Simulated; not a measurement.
**GaP under load (space group Imm2): band-edge transport data**

Consider the following.

```xyz
2
Lattice="-0.0099 2.7098 2.7276 2.7098 -0.0099 2.7276 2.6999 2.6999 0.0000" Properties=species:S:1:pos:R:3 pbc="T T T"
Ga     0.0000     0.0000    -0.0029
P      1.3500     1.3500     1.3667
```

All values below come from PBEsol with spin-orbit coupling, rigid bands (plane waves, PAW). Condition of this run: uniaxial stress along [110] of 1 GPa (compression positive) (the target of the relaxation). Cell: cell and atoms relaxed with PBEsol, then loaded as said.

```yaml
band_gap: 1.37 eV
electron conductivity mass (300 K, dilute): 0.40 (x), 0.40 (y), 0.27 (z) mₑ
hole conductivity mass (300 K, dilute): 0.39 (x), 0.39 (y), 0.48 (z) mₑ
effective density of states N_c (300 K): 2.9e19 cm⁻³
effective density of states N_v (300 K): 1.1e19 cm⁻³
density_of_states_mass_electrons: 1.11 mₑ
density_of_states_mass_holes: 0.58 mₑ
Seebeck coefficient, n-type 1e19 cm⁻³, 300 K: -318 μV/K
Seebeck coefficient, p-type 1e19 cm⁻³, 300 K: 297 μV/K
best p-type power factor at 300 K for τ = 10 fs (best axis; densities from 1e16 to 1e21 cm⁻³ tried, whether or not they can be reached): 14.5 μW/(cm·K²) at 3e20 cm⁻³
```

The axes x, y and z are the cube axes, and x and y aren't principal axes under this load: the hole conductivity has a large xy term, so holes are much lighter along the stress axis [110] than along [1-10], which the equal x and y masses don't show.

Rigid bands; masses and Seebeck coefficients take one relaxation time τ for all states and one kind of carrier; polarons and phonon drag are left out.
